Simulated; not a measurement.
**Effect of electrons 2.0×10^21 cm⁻³ on BP**

Start from BP in the zinc blende structure (space group F-43m, No. 216; a = 4.537 Å).

The change: electron doping at 2.0×10^21 cm⁻³ (0.0467 per cell), with a uniform compensating background at fixed cell and a 300 K Fermi–Dirac width.

The values are results of r2SCAN, without spin-orbit coupling, not measurements. Settings: 29×29×29 k-points, 0.0259 eV Fermi–Dirac smearing.

The gap between the host's bands drops by 0.01 eV (1.41 eV → 1.40 eV) and the gap character stays indirect, Γ → a point along ⟨100⟩, 1.15 Å⁻¹ from Γ. The Fermi level relative to the doped band's edge (positive inside the band; to 0.05 eV) amounts to +0.40 eV.

Final structure:

```
CELL_PARAMETERS angstrom
      0.00000     2.26828     2.26828
      2.26828     0.00000     2.26828
      2.26828     2.26828     0.00000
ATOMIC_POSITIONS crystal
  P  0.75000 0.75000 0.75000
  B  0.00000 0.00000 0.00000
```
Cell charge -0.046682.

Charged cell with a jellium background: band edges are those of the host's band count, and energies are not comparable with the neutral cell. Gaps are read on the SCF mesh and a high-symmetry path. No symmetry-breaking start was tried, so stability is untested.
